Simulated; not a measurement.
Cell and atoms of amorphous Al$_{30}$O$_{42}$:

```
Al5O7
1.0
    9.18617     0.00000     0.00000
    0.00000     9.18617     0.00000
    0.00000     0.00000     9.18617
Al O
30 42
Cartesian
  0.53824   9.15996   1.12313
  3.61097   5.26047   0.84900
  7.24486   3.91718   5.33042
  4.80872   7.00451   8.32199
  2.17920   2.67822   5.99621
  6.78562   4.57141   2.24437
  5.49195   1.78777   7.00241
  0.90977   6.55520   8.57384
  2.92202   6.91338   6.27209
  5.71324   2.47631   3.78027
  7.55585   8.95347   7.74217
  2.19360   7.86146   3.52190
  7.70796   2.04428   0.82245
  0.46042   4.79768   6.33261
  0.95924   9.17402   6.16372
  6.78302   8.81268   4.87583
  6.69129   6.91679   0.96864
  2.67625   0.26096   8.25290
  4.91665   2.22661   0.39539
  4.33244   0.32977   2.97268
  0.76911   2.32251   8.14377
  4.47016   4.44315   6.54254
  2.76953   2.17186   1.84922
  2.16855   4.82498   3.56062
  7.47491   6.50801   6.42131
  5.00304   6.26674   3.86672
  0.55956   4.34306   1.38305
  8.86925   1.25843   3.79389
  8.53086   6.75742   3.11290
  7.40922   4.31451   8.21331
  8.80820   3.37399   0.18132
  6.32514   2.73140   1.83322
  1.46922   8.17161   9.05306
  4.72659   6.83217   0.86538
  1.55666   4.13695   5.06255
  4.19081   1.34495   8.06883
  3.94688   5.77400   5.35663
  6.32468   5.05035   6.82704
  0.95165   1.41127   5.06020
  6.51263   7.67072   8.42176
  3.84110   2.05895   3.42595
  4.22231   0.82436   1.28861
  5.87167   0.62439   3.76712
  6.56385   6.56268   2.76246
  1.75304   1.48195   0.34009
  1.61275   3.44767   2.46325
  1.60531   6.03423   7.00991
  8.72238   1.26038   2.03492
  3.99000   7.86744   3.51037
  3.75026   3.44147   0.85033
  5.98919   4.40805   3.85014
  2.01227   8.04759   5.27180
  6.58168   0.51880   6.47377
  3.68454   8.01619   7.45099
  8.54396   5.79680   7.92207
  6.69137   5.12053   0.52654
  1.76104   0.04169   2.52938
  5.57576   2.95080   5.70003
  6.20276   7.22465   5.31448
  8.37430   8.62449   4.05847
  3.68015   5.34214   2.75429
  8.40637   0.82316   8.83006
  1.20368   6.40856   3.31320
  7.63713   2.49657   4.24031
  4.07886   5.37759   8.09505
  8.45322   7.59624   1.37735
  8.50756   4.95263   2.45074
  6.37100   2.58612   8.49465
  8.65030   8.09804   6.67804
  8.34052   3.50569   6.77684
  8.35841   5.53068   5.17363
  1.69891   5.44220   0.57157
```

Methods: PBE, scalar-relativistic without spin-orbit coupling; r2SCAN, scalar-relativistic without spin-orbit coupling; HSE06, scalar-relativistic without spin-orbit coupling. Neutral PBE cell, which sets geometry, pressure and energy: sampling: a 2×2×2 Γ-centred mesh; Fermi-Dirac width 0.02 eV; no spin polarisation. The usual formal charges leave 6 electrons over, so the level spacing at the Fermi energy parts defect or band states and needn't be the band gap. Exact exchange is cut at the faces of this 9 Å cell, which leaves hybrid gaps a finite-size error.

A CHGNet melt-quench gave the starting glass, which DFT then relaxed. O atoms were pushed apart under 1.9 Å during the dynamics, to hinder bonds among them. The hot cell started wider than the set density and was brought back towards it in steps. It is the lowest in DFT energy of 2 quenches. It is a model cell: composition and starting density were chosen by hand, and all elements were melted together. No dispersion term was used. The quench was far faster than any real one, so the model tends to hold more defects than a real film. A cell of this size samples the disorder only roughly. The volume was free in the relaxation, at fixed shape.

Q: Give the pressure, the energy against reference phases and the spacing of the highest filled and lowest empty levels.

A: 
```yaml
Pressure on a 2×2×2 Γ-centred mesh: -0.9 kbar
Largest force and stress component on that mesh (the relaxation ran on the zone centre alone): 0.14 eV/Å and 3.9 GPa
Energy relative to corundum + fcc Al (lowest mix at this level among the phases computed, not always the ambient ones): 0.230 eV/atom
Level spacing at the Fermi energy on a 2×2×2 Γ-centred mesh (PBE): 0.87 eV
Level spacing at the Fermi energy at the zone centre (PBE): 0.94 eV
Level spacing at the Fermi energy at the zone centre (r2SCAN): 1.18 eV
Level spacing at the Fermi energy at the zone centre (HSE06): 1.72 eV
Distance between the nearest levels spread over more than a fifth of the atoms or a third of the atoms of their main element (six at least) (PBE, zone centre): 1.76 eV
```

Q: At PBE and the zone centre, how localised are the states just below and above the Fermi level (participation number: the atoms over which a state spreads)?

A: The highest filled state is spread over 9.9 atoms' worth, largest on Al5, with weights by element (charge in smoothed Voronoi cells) Al 0.65, O 0.35. The lowest empty state is spread over 43.2 atoms' worth, largest on Al5, with weights by element (charge in smoothed Voronoi cells) O 0.51, Al 0.49.

At PBE the levels at the filled edge of the gap are localised (band-tail or defect states), and the nearest spread-out levels lie 1.8 eV apart at the zone centre.

Bonds are counted up to Al-Al 2.66 Å, Al-O 2.28 Å, O-O 1.58 Å. Two cations that share two anions don't count as bonded, nor two that share one unless they lie closer than Al-Al 2.59 Å.

Added carriers, by PBE, scalar-relativistic without spin-orbit coupling on the zone centre alone. Charged cells keep the cell fixed and stand in a uniform background, with no image correction, at a width of 0.01 eV; where the count is odd the moment is locked at 1 μB, unless the neutral cell bore moments. Each starts from the undistorted neutral geometry alone. PBE's self-interaction favours spread-out carriers, so it can miss traps that a hybrid finds.

Q: What happens at PBE when the cell takes an extra electron and the atoms relax?

A: Relaxation lowers the charged cell by 0.36 eV. The largest moves are O62 0.23 Å, O40 0.22 Å, Al13 0.16 Å, O68 0.12 Å. The level that holds the added charge spreads over 14.0 atoms' worth, most on Al5 (weight 0.18): a partly localised carrier. Bonds formed: Al25-O40. Made neutral again at that geometry, the cell lies +0.67 eV from the neutral start (a closed shell was imposed there, with levels 0.22 eV apart, so this is an upper bound).

Q: What happens at PBE when the cell takes a hole and the atoms relax?

A: Relaxation lowers the charged cell by 0.61 eV. The largest moves are O58 0.37 Å, Al22 0.35 Å, Al5 0.32 Å, O35 0.21 Å. After relaxation the lowest level left empty spreads over 56.7 atoms' worth, most on Al5 (weight 0.04). This doesn't show a free hole: the highest filled level of the neutral cell was localised, and the atoms rearrange strongly, with bonds broken and formed. Bonds broken: Al3-O58. Bonds formed: Al21-O70. Made neutral again at that geometry, the cell lies +0.56 eV from the neutral start (a closed shell was imposed there, with levels 0.11 eV apart, so this is an upper bound).
